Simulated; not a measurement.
For MoS2 (R3m, No. 160, 3 atoms in the cell; start mp-1434; a measured phase of this formula has another space group), PBE-D4 (PAW) gives:

- lattice parameter a = 3.157 Å
- lattice parameter c = 18.114 Å

Task: What does HSE06 (plane waves, PAW) give for the same quantities?

Result: 
- lattice constant a: 3.150 Å (decreases by 0.2 %)
- lattice parameter c: 21.710 Å (grows by 20 %)

Changes are worked out from the printed values. MoS2 is layered, and HSE06 was run without a dispersion term, which PBE-D4 has. The layers are therefore too weakly bound under HSE06 and c comes out far too long, while a, set by the bonds within a layer, hardly changes.

Unless a cell is named, each level is at its own relaxed cell (PBE-D4 17.37, HSE06 20.73 Å³/atom).

The crystal itself was run without spin with PBE-D4, HSE06; a magnetic state was not tried in these runs.

Caveats: the relaxation could not lower the start's symmetry, so the cell can be a saddle point above a distorted one (PBE-D4, HSE06). The program's density-functional and Hartree–Fock values are scalar-relativistic unless marked +SOC, with PAW data made under PBE.

A start named mp-… is a Materials Project structure, which need not be a measured phase.
